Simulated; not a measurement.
Enthalpy of formation of zinc-blende KBr (model structure) at several levels of theory

No measured value is used here.

```tsv
level (code)	value (eV/atom)
LDA	-1.607
PBE	-1.676
rVV10	(withheld)
r²SCAN	-1.847
PBE0	-1.822
```

Problem. Complete the blanks.

Solution. 
- rVV10, value (eV/atom): -1.628

LDA, PBE, rVV10, r²SCAN, PBE0: an element's reference phase differs from the standard state of thermochemical tables. PBE0: hybrids on metals are sensitive to the k mesh and can open a false gap. Values are at the level's own equilibrium cell; PBE0 at the r²SCAN cell. The program's density-functional and Hartree–Fock values are scalar-relativistic unless marked +SOC, with PAW data made under PBE.

A model structure was made by putting elements into a prototype or built by hand; it is no filed structure, need not be a known phase, and can be a saddle point held by its symmetry.
